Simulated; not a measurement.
GaAs: Tl on a Ga site, symmetric start

Consider a 24-atom supercell of GaAs in the zinc blende structure (space group F-43m, No. 216; a = 5.659 Å) at its relaxed geometry.

It is then changed as follows: a neutral Tl on a Ga site, symmetric start, atoms relaxed at fixed cell.

The values are results of PBEsol/PAW, without spin-orbit coupling, earlier PAW set, not measurements. Γ-centred 4×3×4 mesh, Fermi–Dirac width 0.01 eV.

The pressure goes from zero to 1.7 GPa and the gap of the supercell falls by 0.116 eV (0.42 eV → 0.31 eV). The total moment of the cell amounts to 0.0 μB and the energy gained by relaxation comes out as 0.61 eV. The largest displacement of a host atom from its site in the perfect cell is 0.19 Å and the mean distance from the defect site to its nearest host atoms goes up by 0.29 bohr (4.63 bohr → 4.92 bohr).

The cell is small, so the values are those of an ordered compound at a high defect concentration; dilute-limit values will differ. The defect started on the symmetric site and kept its symmetry, so it may sit on a saddle. Spin-orbit coupling, missing from the scalar runs, can matter with Tl. Tl has as many valence electrons as the Ga it replaces, so a closed-shell state without moments is expected. The defect cell is spin-polarised and ends with 0.0 μB.
